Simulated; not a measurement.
**Competing hops of interstitial Ag in rock-salt MgO, charge state +1**

Defect: interstitial Ag in rock-salt MgO, charge state +1. Level of theory: PBE, PAW (plane waves to 420 eV).

64-site cell at the relaxed PBE lattice, the Γ point alone, smearing 0.01 eV, spin-restricted, no finite-size correction. No zero-point or tunnelling terms. The charge state is imposed; whether it is stable for some Fermi level was not computed. Sites that were not tried may lie lower.

Barriers: single points on a 2×2×2 k-point mesh shifted by half a step at the bands' geometries.

```
Route                                         Start site over the lowest site run (eV)  Hop (Å)  Forward barrier (eV)  Backward barrier (eV)                             Neighbours at the start     Neighbours at the saddle                        Saddle order  Forward, on the band's own sampling (eV)
--------------------------------------------  ----------------------------------------  -------  --------------------  ---------------------  --------------------------------------------------  ---------------------------  ----------------------------------  ----------------------------------------
several atoms move together, Ag the farthest                                      0.00     2.09                  0.40                   0.40  Mg at 2.29, 3 Mg at 2.31; 3 O at 2.11, O at 2.14 Å  2 Mg at 2.17; 2 O at 1.93 Å  not checked, on a symmetry element                                      0.37
```

Paths come from climbing-image nudged elastic band runs.  A band can be held on a symmetry element, so unchecked saddle points there may be too high. A further band (several atoms move together, Ag the farthest, 3.01 Å) gave 0.37 eV forward on its own sampling, 0.37 eV above the lowest site run, but a shoulder points to a second hump between its images, so it is not taken as a result.

The whole set of runs took roughly 1.1 core-hours.
